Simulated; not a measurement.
## PbF2, response to strain

Base system: PbF₂ in the fluorite structure (space group Fm-3m, No. 225; a = 6.0007 Å).

Strains are applied to the cell and any free atomic positions relax.

Calculations: PBE (PAW; 420 eV plane waves; no spin-orbit coupling).

| isotropic strain (%) | pressure (GPa) |
|---|---|
| -3 | 7.6 |
| -2.5 | 6.1 |
| -2 | 4.7 |
| -0.5 | 1.0 |
| 0 | 0.0 |
| 0.5 | -1.0 |
| 1.5 | -2.7 |
| 2.5 | ? |
| 3 | -4.8 |

Question: Fit P = P₀ − Bδ + Cδ² with δ = (1 + ε)³ − 1 to the rows shown and predict the withheld row.

Answer: Least squares on the printed values gives P₀ = 0.0 GPa, B = 69.4 GPa, C = 197 GPa (largest residual 0.1 GPa); this predicts -4.2 GPa, and the run gives -4.1 GPa, in agreement.

Whether these cells are dynamically stable was not tested.
